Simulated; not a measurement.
Base system: KI in the rock salt structure (space group Fm-3m, No. 225; a = 7.182 Å). Axes: x, y, z lie along the cube axes.

Perturbation: the cell is stretched by 1.50 % along z with no lateral relaxation; the atoms relax in the strained cell.

The values are results of DFT with PBE, PAW potentials and a 420 eV plane-wave cutoff, scalar-relativistic without spin-orbit coupling, not measurements.

Task: Give the band edges at the high-symmetry points of the new zone, measured from its valence-band maximum.

Result: 
| point | valence edge (eV) | conduction edge (eV) |
|---|---|---|
| Γ | 0.00 | 3.82 |
| X | -0.33 | 5.03 |
| P | -0.51 | 6.40 |
| N | -0.28 | 5.46 |
| M | -0.32 | 5.04 |
| S | -0.33 | 5.68 |
| S₀ | -0.33 | 5.68 |
| R | -0.54 | 6.37 |
| G | -0.54 | 6.37 |

The gap is 3.82 eV, direct at Γ.

With I present, leaving out spin-orbit coupling can change the band edges. Stability against distortions was not tested. k-point labels follow each cell's own Brillouin zone.
